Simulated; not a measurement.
Be, response to strain

The reference is Be in the hcp (Mg type) structure (space group P6_3/mmc, No. 194; a = 2.2627 Å, c = 3.5664 Å; relaxed with 0.1 eV smearing). Axes: x lies along a and z along c of the hexagonal cell.

Strains are applied to the cell and any free atomic positions relax; under biaxial strain the out-of-plane vector relaxes too.

Method: PBE/PAW, no spin-orbit coupling.

Notes on the quantities. pressure: mean of the normal stresses, compression positive.

```csv
change,shortest interatomic distance,pressure
base,2.211 Å,0.0 GPa
"biaxial strain −1.74 %, plane normal [001], relaxed out of plane",2.198 Å,4.3 GPa
"biaxial strain +0.75 %, plane normal [001], relaxed out of plane",(withheld),(withheld)
isotropic strain −0.57 %,2.198 Å,2.2 GPa
isotropic strain +3.04 %,2.278 Å,-9.5 GPa
tensor shear ε_yz = +0.93 %,2.191 Å,0.0 GPa
```

Problem. What belongs in the blanks?

Solution. 
- biaxial strain +0.75 %, plane normal [001], relaxed out of plane, shortest interatomic distance: 2.216 Å
- biaxial strain +0.75 %, plane normal [001], relaxed out of plane, pressure: -1.7 GPa

Whether these cells are dynamically stable was not tested.
